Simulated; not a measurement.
Start from RbBr in the rock salt structure (space group Fm-3m, No. 225; a = 7.018 Å). Axes: x, y, z lie along the cube axes.

All numbers come from PBE/PAW, no spin-orbit coupling.

For the base:

| Item | Result |
|---|---|
| Electron mass | 0.39 mₑ (at Γ) |
| Valence-band top at Γ | 0.00, 0.00, 0.00 eV |
| Pressure | 0.00 GPa |

Modification: the cell is compressed by 2.00 % along z with no lateral relaxation; the atoms relax in the strained cell.

Q: Predict the new electron mass.

A: The electron mass goes from 0.39 mₑ (at Γ) to 0.38 mₑ (at Γ).

Q: Predict the new valence-band top at Γ.

A: The valence-band top at Γ (three highest levels, from the VBM) becomes 0.00, -0.02, -0.02 eV (base: 0.00, 0.00, 0.00 eV).

Q: What happens to the pressure?

A: The pressure (mean of the normal stresses, compression positive) goes from zero to 0.27 GPa.

The levels and masses belong to the bands next to the band gap. Effective masses come from finite differences of ±0.01 Å⁻¹. Stability against distortions was not tested.
